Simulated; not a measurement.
The structure below was relaxed with r2SCAN, no spin-orbit coupling.

Space group P6₃/mmc (No. 194); a = b = 4.255 Å, c = 4.936 Å, α = β = 90.00°, γ = 120.00°

```csv
atom,site,symmetry,x,y,z
Zn,2d,-6m2,0.6667,0.3333,0.2500
Pd,2c,-6m2,0.3333,0.6667,0.2500
```

Problem. Write out a cell with all atoms.

Solution. 
```xyz
4
Lattice="4.2545 0.0000 0.0000 -2.1273 3.6845 0.0000 0.0000 0.0000 4.9364" Properties=species:S:1:pos:R:3 pbc="T T T"
Zn     2.1273     1.2282     1.2341
Zn     0.0000     2.4564     3.7023
Pd     2.1273     1.2282     3.7023
Pd     0.0000     2.4564     1.2341
```
This is the conventional cell.

No phonon test of stability was made. The final runs are not spin-polarised. The cell was made from ZnS by this change: S → Pd; the result is a hypothetical phase, not in the database extracts checked. ZnPd (to P6_3/mmc) changed shape or symmetry markedly on relaxing and may have left the parent's structure type.
